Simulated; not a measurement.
The reference is Hf in the hcp (Mg type) structure (space group P6_3/mmc, No. 194; a = 3.2040 Å, c = 5.0726 Å; relaxed with 0.1 eV smearing). Axes: x lies along a and z along c of the hexagonal cell.

Computed with PBE (PAW; 420 eV plane waves; no SOC).

Before the change:

- Shortest interatomic distance: 313.9 pm

One thing is altered: uniaxial strain ε_xx = +2.50 %, all other strain components held at zero; the atoms relax in the strained cell.

Q: What does the calculation give for the stress after the change?

A: The stress (xx, yy, zz, yz, xz, xy; compression positive) amounts to (-4.0, -1.8, -1.6, 0.0, 0.0, 0.0) GPa.

Q: What happens to the energy relative to the base?

A: The energy goes up by 7.2 meV/atom.

Q: Predict the new largest internal atomic displacement.

A: The largest internal atomic displacement amounts to 0.017 Å.

Q: What does the calculation give for the shortest interatomic distance after the change?

A: The shortest interatomic distance grows by 1.1 pm, from 313.9 pm to 315.0 pm.

Stability against distortions was not tested. All final runs are without spin polarisation.
